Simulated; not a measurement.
**O on the 1x1 (111) surface of fcc Ir, one in a 2x1 cell, started at the site 'hollow Ir-Ir-Ir over Ir at depth 4.4 Å'**

All values below come from PBE (plane waves to 420 eV, PAW).

Model: 9-atom slab, 6.6 Å thick at the start under the adsorbate (thin: gaps and levels are the slab's own), 6x12x1 mesh, Fermi-Dirac 0.1 eV, dipole correction, 4 atoms held, the rest relaxed; symmetry of the start imposed; no spin, no spin-orbit, no U, no dispersion correction. At the end it is bonded to 3 Ir. In PBE it is, or lies within 0.03 eV of, the lowest of the starts that converged.

```json
{
 "adsorption energy against ½ O2(g)": "-1.50 eV",
 "work_function_of_the_top_face": "5.96 eV",
 "change_of_the_work_function": "0.47 eV",
 "change_of_the_step_from_the_bottom_to_the_top_vacuum_level_against_the_clean_slab": "0.47 eV",
 "energy_released_by_relaxation": "0.21 eV",
 "height of the binding atom over the mean of the host atoms within 0.3 Å of the top one": "1.262 Å",
 "nearest_host_atoms_of_the_binding_atom": "Ir at 2.02 Å, Ir at 2.05 Å, Ir at 2.05 Å (periodic image of the second)",
 "largest_move_of_a_host_atom": "0.15 Å",
 "caution": "the clean host was not checked against rearrangement in a larger or rattled cell",
 "cost": "about 2.6 core-minutes (a rough figure)"
}
```

A negative adsorption energy means that the adsorbate is more stable on the surface than in its reference.
